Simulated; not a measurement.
**A computed series for CsPbBr3: pressure series**

Base system: CsPbBr$_{3}$ in the cubic perovskite structure (space group Pm-3m, No. 221; a = 5.9376 Å).

Cell and atoms are relaxed at each pressure.

Method: plane-wave PAW DFT at the r2SCAN level (unnamed code 500 eV), no spin-orbit coupling.

Computed cases, in order: pressure −2 GPa; pressure −1 GPa; 0 GPa (base); pressure 1.8 GPa; pressure 4.2 GPa; pressure 9 GPa; pressure 18 GPa; pressure 30 GPa; pressure 45 GPa; pressure 60 GPa.

Question: Between which two neighbouring cases does the band gap open or close?

Answer: Between pressure 9 GPa (0.70 eV) and pressure 18 GPa (zero). The whole series: pressure −2 GPa: 2.44 eV; pressure −1 GPa: 2.23 eV; 0 GPa (base): 2.03 eV; pressure 1.8 GPa: 1.71 eV; pressure 4.2 GPa: 1.34 eV; pressure 9 GPa: 0.70 eV; pressure 18 GPa: zero; pressure 30 GPa: zero; pressure 45 GPa: zero; pressure 60 GPa: zero.

The mesh was chosen for an insulator and is coarse for the gapless case. With Pb present, leaving out spin-orbit coupling can change the band edges. Load acts through the strain it causes; cell and atoms are relaxed under it. No phonon test of stability was made. No other phases were tried under pressure. The final runs are not spin-polarised. Many cubic perovskites are stable only at high temperature; tilts and polar distortions were not tested. This is not the structure that CsPbBr3 has at room temperature and ambient pressure. The zero or small gap of CsPbBr3 under pressure 18 GPa, CsPbBr3 under pressure 30 GPa, CsPbBr3 under pressure 45 GPa and CsPbBr3 under pressure 60 GPa can change with the level of theory.
